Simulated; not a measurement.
Start of a relaxation of (AlN)7/(ZnO)3 wurtzite (10-10) superlattice on AlN:

```yaml
crystal:
  lattice:
    - [3.13023, 0.00000, 0.00000]
    - [0.00000, 5.01815, 0.00000]
    - [0.00000, 0.00000, 27.83343]
  atoms:
    - { symbol: Al, position: [0.00000, 0.00000, 0.00000] }
    - { symbol: N, position: [0.00000, 0.37600, 0.00000] }
    - { symbol: Al, position: [0.50000, 0.50000, 0.03247] }
    - { symbol: N, position: [0.50000, 0.87600, 0.03247] }
    - { symbol: Al, position: [0.50000, 0.00000, 0.09740] }
    - { symbol: N, position: [0.50000, 0.37600, 0.09740] }
    - { symbol: Al, position: [0.00000, 0.50000, 0.12986] }
    - { symbol: N, position: [0.00000, 0.87600, 0.12986] }
    - { symbol: Al, position: [0.00000, 0.00000, 0.19479] }
    - { symbol: N, position: [0.00000, 0.37600, 0.19479] }
    - { symbol: Al, position: [0.50000, 0.50000, 0.22726] }
    - { symbol: N, position: [0.50000, 0.87600, 0.22726] }
    - { symbol: Al, position: [0.50000, 0.00000, 0.29219] }
    - { symbol: N, position: [0.50000, 0.37600, 0.29219] }
    - { symbol: Al, position: [0.00000, 0.50000, 0.32465] }
    - { symbol: N, position: [0.00000, 0.87600, 0.32465] }
    - { symbol: Al, position: [0.00000, 0.00000, 0.38959] }
    - { symbol: N, position: [0.00000, 0.37600, 0.38959] }
    - { symbol: Al, position: [0.50000, 0.50000, 0.42205] }
    - { symbol: N, position: [0.50000, 0.87600, 0.42205] }
    - { symbol: Al, position: [0.50000, 0.00000, 0.48698] }
    - { symbol: N, position: [0.50000, 0.37600, 0.48698] }
    - { symbol: Al, position: [0.00000, 0.50000, 0.51945] }
    - { symbol: N, position: [0.00000, 0.87600, 0.51945] }
    - { symbol: Al, position: [0.00000, 0.00000, 0.58438] }
    - { symbol: N, position: [0.00000, 0.37600, 0.58438] }
    - { symbol: Al, position: [0.50000, 0.50000, 0.61684] }
    - { symbol: N, position: [0.50000, 0.87600, 0.61684] }
    - { symbol: Zn, position: [0.50000, 0.00000, 0.68467] }
    - { symbol: O, position: [0.50000, 0.37600, 0.68467] }
    - { symbol: Zn, position: [0.00000, 0.50000, 0.72003] }
    - { symbol: O, position: [0.00000, 0.87600, 0.72003] }
    - { symbol: Zn, position: [0.00000, 0.00000, 0.79074] }
    - { symbol: O, position: [0.00000, 0.37600, 0.79074] }
    - { symbol: Zn, position: [0.50000, 0.50000, 0.82610] }
    - { symbol: O, position: [0.50000, 0.87600, 0.82610] }
    - { symbol: Zn, position: [0.50000, 0.00000, 0.89682] }
    - { symbol: O, position: [0.50000, 0.37600, 0.89682] }
    - { symbol: Zn, position: [0.00000, 0.50000, 0.93218] }
    - { symbol: O, position: [0.00000, 0.87600, 0.93218] }
```

The numbers are results of PBE (plane waves to 420 eV, PAW), not measurements. No spin–orbit coupling. Its k-point mesh 8×5×1, Fermi–Dirac width 0.01 eV.

Held fixed: cell quantities a, b, angles; free forces relaxed under 0.02 eV/Å.

**Question.** What does it relax into, and how much energy is released?

**Answer.** The energy falls by 0.969 eV, and the end has space group Pmn2_1, which the start had and the run cannot lower.

```yaml
crystal:
  lattice:
    - [3.13023, 0.00000, 0.00000]
    - [0.00000, 5.01815, 0.00000]
    - [0.00000, 0.00000, 27.88449]
  atoms:
    - { symbol: Al, position: [0.00000, 0.99695, 0.00133] }
    - { symbol: N, position: [0.00000, 0.37017, 0.00301] }
    - { symbol: Al, position: [0.50000, 0.49163, 0.03335] }
    - { symbol: N, position: [0.50000, 0.87226, 0.03231] }
    - { symbol: Al, position: [0.50000, 0.99218, 0.09765] }
    - { symbol: N, position: [0.50000, 0.37318, 0.09829] }
    - { symbol: Al, position: [0.00000, 0.49136, 0.13040] }
    - { symbol: N, position: [0.00000, 0.87315, 0.12994] }
    - { symbol: Al, position: [0.00000, 0.99179, 0.19490] }
    - { symbol: N, position: [0.00000, 0.37322, 0.19519] }
    - { symbol: Al, position: [0.50000, 0.49165, 0.22751] }
    - { symbol: N, position: [0.50000, 0.87323, 0.22730] }
    - { symbol: Al, position: [0.50000, 0.99171, 0.29214] }
    - { symbol: N, position: [0.50000, 0.37323, 0.29232] }
    - { symbol: Al, position: [0.00000, 0.49171, 0.32470] }
    - { symbol: N, position: [0.00000, 0.87323, 0.32453] }
    - { symbol: Al, position: [0.00000, 0.99165, 0.38933] }
    - { symbol: N, position: [0.00000, 0.37323, 0.38955] }
    - { symbol: Al, position: [0.50000, 0.49179, 0.42195] }
    - { symbol: N, position: [0.50000, 0.87322, 0.42165] }
    - { symbol: Al, position: [0.50000, 0.99136, 0.48644] }
    - { symbol: N, position: [0.50000, 0.37315, 0.48690] }
    - { symbol: Al, position: [0.00000, 0.49218, 0.51920] }
    - { symbol: N, position: [0.00000, 0.87318, 0.51855] }
    - { symbol: Al, position: [0.00000, 0.99163, 0.58349] }
    - { symbol: N, position: [0.00000, 0.37226, 0.58453] }
    - { symbol: Al, position: [0.50000, 0.49695, 0.61552] }
    - { symbol: N, position: [0.50000, 0.87017, 0.61384] }
    - { symbol: Zn, position: [0.50000, 0.99146, 0.68069] }
    - { symbol: O, position: [0.50000, 0.39969, 0.67899] }
    - { symbol: Zn, position: [0.00000, 0.50545, 0.71963] }
    - { symbol: O, position: [0.00000, 0.90168, 0.72219] }
    - { symbol: Zn, position: [0.00000, 0.00476, 0.78991] }
    - { symbol: O, position: [0.00000, 0.40126, 0.78743] }
    - { symbol: Zn, position: [0.50000, 0.50476, 0.82693] }
    - { symbol: O, position: [0.50000, 0.90126, 0.82942] }
    - { symbol: Zn, position: [0.50000, 0.00545, 0.89722] }
    - { symbol: O, position: [0.50000, 0.40168, 0.89466] }
    - { symbol: Zn, position: [0.00000, 0.49146, 0.93615] }
    - { symbol: O, position: [0.00000, 0.89969, 0.93785] }
```
